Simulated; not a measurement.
Consider Ge2Sb2Te5 in the ordered Petrov stacking, with Ge rather than Sb in the cation layers next to the van der Waals gap (space group P-3m1, No. 164; a = 4.2342 Å, c = 17.4364 Å). Other stackings, such as the Kooi–De Hosson one, share this space group.

Level of theory: PBE-D3(BJ)/PAW, spin-orbit coupling left out, earlier PAW set.

Before the change:

| Quantity | Result |
|---|---|
| Lattice parameter a | 4.234 Å |
| c/a ratio | 4.118 |

Modification: cell and atoms relaxed at a pressure of 9 GPa.

How does this affect the lattice parameter a and c/a ratio?

The lattice parameter a falls by 0.248 Å to 3.986 Å; the c/a ratio rises by 0.003, from 4.118 to 4.121.

Load acts through the strain it causes; cell and atoms are relaxed under it. Whether these cells are dynamically stable was not tested. Competing high-pressure phases were not computed. The final runs are not spin-polarised. The D3 term's C6 switches between coordination references near this geometry, which can add small steps to energies.
